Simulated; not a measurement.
**(GaP)8/(InP)4 zinc blende (111) superlattice on GaP**

A (111) superlattice of 8 double layers of GaP and 4 of InP (both in the zinc blende type), in-plane lattice that of GaP; the cell holds Ga8P12In4. Offsets are the edge of InP less that of GaP.

Levels used, each named beside its values: PBE (plane waves to 420 eV, PAW); r2SCAN (plane waves to 500 eV, PAW); HSE06 (plane waves to 420 eV, PAW); HSE06 with spin-orbit coupling (plane waves to 420 eV, PAW). Geometries and values that name no level are of the first. Values not marked SOC have no spin–orbit coupling; PBE gaps are too small against experiment. Its k-point mesh 9×9×1, Fermi–Dirac width 0.01 eV. HSE06 ran on meshes of its own (6×6×1, 6×6×2); its edges and gaps are taken over the mesh and over extra points off it, mostly where PBE has its edges.

period: 39.85 Å
in-plane lattice vector: 3.894 Å
strain of bulk InP held on this lattice, in plane and along the normal: -7.61 %, then +4.71 %
PBE gap of the superlattice over the mesh and listed points off it: 0.61 eV
slope of the mean potential energy in GaP: +0.8 MV/cm × e
slope of the mean potential energy in InP: -1.2 MV/cm × e
HSE06 gap of the superlattice over the mesh and listed points off it: 1.38 eV
r2SCAN gap of the superlattice over the mesh and listed points off it: 1.01 eV
HSE06+SOC gap of the superlattice over the mesh and listed points off it: 1.34 eV
valence offset, InP less GaP (PBE): +0.69 eV
conduction offset, InP less GaP (PBE): -0.79 eV
alignment (PBE): type I (straddling)
valence offset, InP less GaP (HSE06 edges on the PBE line-up): +0.72 eV
conduction offset, InP less GaP (HSE06 edges on the PBE line-up): -0.80 eV
alignment (HSE06 edges on the PBE line-up): type I (straddling)

```xyz
24
Lattice="3.8935 0.0000 0.0000 -1.9468 3.3719 0.0000 0.0000 0.0000 39.8456" Properties=species:S:1:pos:R:3 pbc="T T T"
Ga     0.0000     0.0000    -0.0384
P      0.0000     0.0000     2.3460
Ga     0.0000     2.2479     3.1415
P      0.0000     2.2479     5.5247
Ga     1.9468     1.1240     6.3203
P      1.9468     1.1240     8.7034
Ga     0.0000     0.0000     9.4991
P      0.0000     0.0000    11.8821
Ga     0.0000     2.2479    12.6779
P      0.0000     2.2479    15.0609
Ga     1.9468     1.1240    15.8567
P      1.9468     1.1240    18.2397
Ga     0.0000     0.0000    19.0361
P      0.0000     0.0000    21.4198
Ga     0.0000     2.2479    22.2130
P      0.0000     2.2479    24.5824
In     1.9468     1.1240    25.6322
P      1.9468     1.1240    28.1781
In     0.0000     0.0000    29.2346
P      0.0000     0.0000    31.7815
In     0.0000     2.2479    32.8382
P      0.0000     2.2479    35.3853
In     1.9468     1.1240    36.4427
P      1.9468     1.1240    39.0089
```
